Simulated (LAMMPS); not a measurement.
An MD run on a periodic row of edge dislocations in Cu (fcc), 140 Å apart on the (111) plane, under a shear stress of 100 MPa at 300 K (19620 atoms).

Model: classical MD, pair style adp, file AlCu.adp; code LAMMPS.

dislocation speed: 1352 ± 7 m/s
drag coefficient τ b / v: 1.9e-5 Pa s
cost: about 80 core-minutes (a rough figure)

Potential: file AlCu.adp of the LAMMPS distribution; its header cites Apostol and Mishin, Phys Rev B 83, 054116 (2011).

Caution: at such speeds drag grows with speed, so τ b / v is not the low-speed coefficient.

Errors shown are sampling errors alone.

```tsv
t (ps)	shift of top against bottom (Å)
2.000	-0.031
4.000	0.141
6.000	0.390
8.000	0.894
10.00	1.29
12.00	1.70
14.00	2.24
16.00	2.68
18.00	3.13
20.00	3.71
22.00	4.16
24.00	4.64
26.00	5.17
28.00	5.62
30.00	6.10
32.00	6.62
34.00	7.05
36.00	7.59
38.00	8.11
40.00	8.54
42.00	9.11
44.00	9.62
46.00	10.0
48.00	10.7
50.00	11.1
52.00	11.6
54.00	12.1
56.00	12.6
58.00	13.1
60.00	13.6
62.00	14.1
64.00	14.5
66.00	15.0
68.00	15.4
70.00	15.9
72.00	16.4
74.00	16.9
76.00	17.4
78.00	17.9
80.00	18.4
82.00	19.0
84.00	19.5
86.00	19.9
88.00	20.5
90.00	21.0
92.00	21.5
94.00	22.1
96.00	22.5
98.00	23.1
100.0	23.7
```
